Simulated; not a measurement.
The parent structure is Yb in the fcc (Cu type) structure (space group Fm-3m, No. 225; relaxed with 0.1 eV smearing).

```xyz
1
Lattice="0.0000 2.5337 2.5337 2.5337 0.0000 2.5337 2.5337 2.5337 0.0000" Properties=species:S:1:pos:R:3 pbc="T T T"
Yb     0.0000     0.0000     0.0000
```

Cartesian axes are those of the cell as printed.

Method: PBEsol, no spin-orbit coupling, earlier PAW set.

Base values:

- Shortest interatomic distance = 3.583 Å
- Band gap = zero

The change: strain tensor (xx, yy, zz, yz, xz, xy) = (+0.39, +0.37, +0.19, −0.19, +0.06, −0.72) %, atoms relaxed at fixed cell.

### Question
What happens to the energy relative to the base?

### Answer
The energy grows by 0.7 meV/atom.

### Question
Estimate the effect on the shortest interatomic distance.

### Answer
The shortest interatomic distance decreases by 0.012 Å to 3.571 Å.

### Question
How does this affect the stress?

### Answer
The stress (xx, yy, zz, yz, xz, xy; compression positive) amounts to (-0.2, -0.2, -0.2, 0.1, 0.0, 0.3) GPa.

### Question
Predict the new band gap.

### Answer
The band gap stays zero.

The state of the 4f shell was not checked for lower solutions. Stability against distortions was not tested. Seeded moments were not kept for the base. All final runs are without spin polarisation.
